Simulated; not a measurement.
Defect calculation: Sb on the Mg site (Sb_Mg) in rock-salt MgO

Method: PBE, PAW (plane waves to 420 eV). Cell: 64 sites, 2×2×2 repeats of a cell of 8 atoms; final energies on a 2×2×2 shifted mesh. Site at the start: the Mg site. Energies of charged states are corrected for periodic images (point charge plus alignment at distant sites). Dielectric constants: PBE linear response of the host. Host gap at this level: 4.46 eV. A cell of this size leaves errors of a few tenths of an eV. Levels are measured in PBE's own, too narrow, gap. Spin–orbit coupling is left out, which matters for these heavy elements. Each state is the lowest found from its start.

Formation energies E_f are given with the Fermi level at the valence-band maximum. Chemical conditions: Mg-rich (Δμ(Mg) = 0.00 eV, Δμ(Sb) = -0.95 eV, bounded by Mg3Sb2 (P-3m1); only phases computed here count, gases as isolated molecules at 0 K); O-rich (Δμ(Mg) = -5.37 eV, Δμ(Sb) = -3.92 eV, bounded by SbO2 (C2/c); only phases computed here count, gases as isolated molecules at 0 K). Reference phases: Mg: hcp Mg, Sb: rhombohedral Sb.

Charges with a result: +1, 0, −1. Others weren't obtained, and one of them could lie lower, also by skipping a charge.

| charge | moment (μB) | point group | largest move off a lattice site (Å) | image correction with alignment (eV) | E_f, Mg-rich (eV) | E_f, O-rich (eV) |
|---|---|---|---|---|---|---|
| +1 | not spin-polarised | Oh | 0.11 | 0.61 | 4.99 | 2.59 |
| 0† | 1.0 | – | 0.22 | 0.00 | 9.71 | 7.32 |
| −1† | not spin-polarised | – | 0.41 | -0.20 | – | – |

† Not settled in this cell, so no level is given: charge 0: level within 0.1 eV of a band edge or past it; charge −1: level within 0.1 eV of a band edge or past it.

Point groups are those of the whole cell at tolerances of 0.03 and 0.1 Å ("near" where only the looser one holds); none is given for unsettled states.

Flagged in the runs: a strain field that reaches the edge of the cell.

All states together cost around 40 core-minutes (rough).
